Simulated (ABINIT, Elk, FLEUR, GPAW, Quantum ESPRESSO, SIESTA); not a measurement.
# Code comparison for CuI (F-43m, 2 atoms in the cell)

Self-consistent single point.

```xyz
2
Lattice="0.0000 3.0250 3.0250 3.0250 0.0000 3.0250 3.0250 3.0250 0.0000" Properties=species:S:1:pos:R:3 pbc="T T T"
Cu     0.0000     0.0000     0.0000
I      1.5125     1.5125     1.5125
```

Shared settings, as Quantum ESPRESSO writes them: occupations = smearing; smearing = fd; degauss = 0.000734986 Ry; K_POINTS = automatic 5 5 5 0 0 0. Potentials and cutoffs stand in the table.

```
code                                                                                                                                  model  pressure (GPa)  gap on the mesh (eV)           cutoff
----------------  -------------------------------------------------------------------------------------------------------------------------  --------------  --------------------  ---------------
GPAW                                                                                         PBE+U, GPAW PAW datasets PBE (gpaw-data 1.0.1)            2.55                 2.063           850 eV
ABINIT                                                                                                        PBE+U, PAW (JTH v2.0 PBE PAW)            2.17                 1.877            30 Ha
SIESTA            GGA PBE+U, numerical atomic orbitals DZP, PseudoDojo PBE standard norm-conserving potentials (rewritten from UPF to PSML)            1.12                 2.319      grid 300 Ry
FLEUR                                                                        PBE+U, all-electron FLAPW (FLEUR), scalar-relativistic valence               –                 2.030  Kmax 4.3 1/bohr
Quantum ESPRESSO                                                                           PBE+U, GBRV 1.5 ultrasoft (PBE) pseudopotentials            2.01                 1.993            50 Ry
Elk                                                                 PBE+U, all-electron FP-LAPW, Elk's shipped species files, LAPW+lo basis               –                 2.026         rgkmax 8
```

Hubbard term: ortho-atomic; U Cu-3d 6 eV.

A dash marks a value that a program does not give, or that is left out as unsure.

Gaps are read on the mesh.

On GPAW's run: spin-orbit coupling is off. Spin polarisation is off. The U value is a test value, and it acts on the full 3d shell of Cu(I).

The spread over the programs that give each value: pressure within 1.43 GPa; gap on the mesh within 0.442 eV.

SIESTA uses small atom-centred bases, whose incompleteness enters pressures, forces and empty levels differently from a plane-wave cutoff. FLEUR and Elk treat all electrons, but the usual bases taken here (sphere radii, linearisation, local orbitals, empty states) were not tested for convergence, so the values are no reference for the others. The same U acts on different projectors in each program, which moves gaps, moments and pressures. In the pressure, SIESTA (by 1.05) lies more than 1 GPa from the median of the plane-wave programs. In the gap, SIESTA (by 0.327) lies more than 0.12 eV from the median of the plane-wave programs.

The starting cell has typed, rounded lattice constants, without a prior relaxation at this level.

Left out of this page: unnamed code (on a method kept out of this collection).
